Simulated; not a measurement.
```
CELL_PARAMETERS angstrom
      2.49243     0.00000     0.00000
     -1.24622     2.15851     0.00000
      0.00000     0.00000    18.20834
ATOMIC_POSITIONS crystal
  Co 0.00000 0.00000 0.99974
  Co 0.66667 0.33333 0.11111
  Co 0.33333 0.66667 0.22248
  Co 0.66667 0.33333 0.33307
  Co 0.33333 0.66667 0.44444
  Co 0.00000 0.00000 0.55582
  Co 0.33333 0.66667 0.66641
  Co 0.00000 0.00000 0.77778
  Co 0.66667 0.33333 0.88915
```
Starting moments (μB, in the order of the record's atoms Co Co Co Co Co Co Co Co Co): 1.7 1.7 1.7 1.7 1.7 1.7 1.7 1.7 1.7.

Level of theory: PBE (plane waves to 420 eV, PAW). Spin–orbit coupling is left out. Its k-point mesh 27×27×5, Fermi–Dirac width 0.1 eV.

### Question
Which polytype is this, and how does it compare with the cubic form?

### Answer
Co 9R (hch), stacking ACBCBABAC, hexagonality 67 %, space group R-3m (a stacking that need not occur in nature; started ferromagnetic); -10 meV/atom against 3C, layer spacing over a = 0.8117 (ideal 0.8165).
